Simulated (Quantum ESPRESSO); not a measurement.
**Several settings converged on AlB2 (P6/mmm, 3 atoms in the cell)**

```
CELL_PARAMETERS angstrom
      1.50049    -2.59892     0.00000
      1.50049     2.59892     0.00000
      0.00000     0.00000     3.25022
ATOMIC_POSITIONS crystal
  Al 0.00000 0.00000 0.00000
  B  0.33333 0.66667 0.50000
  B  0.66667 0.33333 0.50000
```

Base method: PBEsol, SSSP 1.1.2 efficiency (PBE) pseudopotentials (plane waves; Quantum ESPRESSO).

Base settings: ecutwfc = 40 Ry; ecutrho = 320 Ry; occupations = smearing; smearing = gaussian; degauss = 0.0073499 Ry; input_dft = pbesol; potentials = {Al: Al.pbe-n-kjpaw_psl.1.0.0.UPF, B: b_pbe_v1.4.uspp.F.UPF}; K_POINTS = automatic 13 13 10 0 0 0; conv_thr = 1e-10 Ry.

The count of work is k-points × plane waves × bands × iterations; it is no time. 

**Zone-centre phonons against the cutoff**

In this ladder: ph.x.tr2_ph = 1e-14; ph.x.fildyn = dyn.G; dynmat.x.fildyn = dyn.G; dynmat.x.asr = simple. Moved along: ecutrho.

The mesh stays at the base's, so the ladder's end is converged at best in this setting alone.

Frequencies are those of the unrelaxed cell, without the LO-TO term of polar crystals.

Only quantities that move along the ladder and can be compared are tabulated.

```csv
ecutwfc,highest zone-centre frequency (cm⁻¹),lowest optical frequency (cm⁻¹)
20 Ry,964.0,312.4
24 Ry,919.1,303.4
28 Ry,929.4,301.1
34 Ry,935.7,302.0
40 Ry,935.7,302.2
48 Ry,935.6,302.2
60 Ry,936.6,302.3
```

Coarsest ecutwfc that holds the highest zone-centre frequency within 10 cm⁻¹ of the last step, with all finer ones: 28 Ry; the step before is off by 18 cm⁻¹.

Coarsest ecutwfc that holds the lowest optical frequency within 2 cm⁻¹ of the last step, with all finer ones: 24 Ry; the step before is off by 10 cm⁻¹.

**Zone-centre phonons against the mesh**

In this ladder: ph.x.tr2_ph = 1e-14; ph.x.fildyn = dyn.G; dynmat.x.fildyn = dyn.G; dynmat.x.asr = simple.

Frequencies are those of the unrelaxed cell, without the LO-TO term of polar crystals.

Only quantities that move along the ladder and can be compared are tabulated.

| K_POINTS | highest zone-centre frequency (cm⁻¹) | lowest optical frequency (cm⁻¹) |
|---|---|---|
| automatic 4 4 3 0 0 0 | 1016.7 | 303.6 |
| automatic 4 4 4 0 0 0 | 1000.2 | 292.7 |
| automatic 5 5 4 0 0 0 | 1012.2 | 300.3 |
| automatic 8 8 6 0 0 0 | 994.8 | 300.7 |
| automatic 12 12 10 0 0 0 | 956.3 | 302.6 |
| automatic 19 19 15 0 0 0 | 982.5 | 302.2 |
| automatic 23 23 19 0 0 0 | 964.6 | 302.0 |

Coarsest K_POINTS that holds the highest zone-centre frequency within 10 cm⁻¹: not settled: the last two steps still differ by 18 cm⁻¹, over half the tolerance, so the ladder does not show it.

Coarsest K_POINTS that holds the lowest optical frequency within 5 cm⁻¹ of the last step, with all finer ones: automatic 5 5 4 0 0 0; the step before is off by 9.3 cm⁻¹.

**The size of a vacancy's supercell**

On AlB2 (P6/mmm, 6 atoms in the cell), and larger cells.

Steps: 2 x 1 x 1 supercell, one B atom taken out, nothing relaxed; 2 x 2 x 1 supercell, one B atom taken out, nothing relaxed; and last 2 x 2 x 2, with the mesh thinned in proportion. The last step only doubles the cell along c, so convergence with the in-plane distance between vacancies is not shown.

Only quantities that move along the ladder and can be compared are tabulated.

| atoms | energy of the cell with the vacancy less the whole one (holds the removed atom on the program's zero: only its change counts) (eV) | count of work / last |
|---|---|---|
| 6 | 88.674 | 0.80 |
| 12 | 88.729 | 0.47 |
| 24 | 88.746 | 1.0 |

Smallest size that holds the energy of the cell with the vacancy less the whole one (holds the removed atom on the program's zero: only its change counts) within 0.05 eV of the last step, with all finer ones: 12; the step before is off by 0.072 eV.

On the base run: the starting cell has typed, rounded lattice constants, without a prior relaxation at this level. Its lattice was rescaled by up to half a per cent.
